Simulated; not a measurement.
Cells marked so need not be the phases stable at ambient conditions, and some may be hypothetical.

 Where the default PAW files enter, the runs use the earlier of the program's two default sets.

By PBEsol, each system below comes out a metal.

G/A = (e²/h) × open channels of both spins per area, as a mean over 0.1 eV about the Fermi level, without spin-orbit coupling, for the cells as given.

A. AlNi (Pm-3m, CsCl type, 2 atoms a cell, 11.7 Å³ an atom), current normal to (110)
B. Sb (P6_3/mmc, hcp (Mg type), not the ambient phase, which is rhombohedral, 2 atoms a cell, 26.7 Å³ an atom), current normal to (100)
C. Hf₅Ge₃ (P6_3/mcm, not sure to be the ambient phase, 16 atoms a cell, 18.9 Å³ an atom, -2 GPa at this level), current normal to (001)
D. TaS₂ (P-3m1, CdI2 type, undistorted 1T cell without its charge-density wave, 3 atoms a cell, 18.5 Å³ an atom), current normal to (111)

Problem. Order them by ballistic conductance per area (highest first) at the level PBEsol run with an electronic-structure code.

Solution. B (1.3 × 10¹⁵ S/m²), A (1.0 × 10¹⁵ S/m²), D (0.67 × 10¹⁵ S/m²), C (0.38 × 10¹⁵ S/m²)
